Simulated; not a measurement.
zinc blende ZnSe, (001) cell, strained to InP (held in plane at the lattice of InP): strain +3.97 and +3.97 % in plane, -4.65 % along the normal after relaxing.

```yaml
crystal:
  lattice:
    - [4.21475, 0.00000, 0.00000]
    - [0.00000, 4.21475, 0.00000]
    - [0.00000, 0.00000, 5.46650]
  atoms:
    - { symbol: Zn, position: [0.00000, 0.00000, 0.00000] }
    - { symbol: Se, position: [0.50000, 0.00000, 0.25000] }
    - { symbol: Zn, position: [0.50000, 0.50000, 0.50000] }
    - { symbol: Se, position: [0.00000, 0.50000, 0.75000] }
```

Methods: PBE (plane waves to 420 eV, PAW); r2SCAN (plane waves to 500 eV, PAW); HSE06 (plane waves to 420 eV, PAW). Geometries and values that name no level are of the first. No spin–orbit coupling; PBE gaps are too small against experiment. Its k-point mesh 7×7×6, Fermi–Dirac width 0.01 eV. HSE06 ran on meshes of its own (5×5×4); its edges and gaps are taken over the mesh and over extra points off it, mostly where PBE has its edges.

All levels ran on one geometry.

| level | mesh | gap (eV) | valence edge over the mean potential (eV) | conduction edge (eV) |
|---|---|---|---|---|
| PBE | 7×7×6 | 0.84 | 1.29 | 2.13 |
| r2SCAN | 7×7×6 | 1.39 | 0.98 | 2.37 |
| HSE06 | 5×5×4 | (withheld) | (withheld) | (withheld) |

**Question.** Fill in the missing entries.

**Answer.** 
- HSE06, gap (eV): 1.92
- HSE06, valence edge over the mean potential (eV): 0.67
- HSE06, conduction edge (eV): 2.58
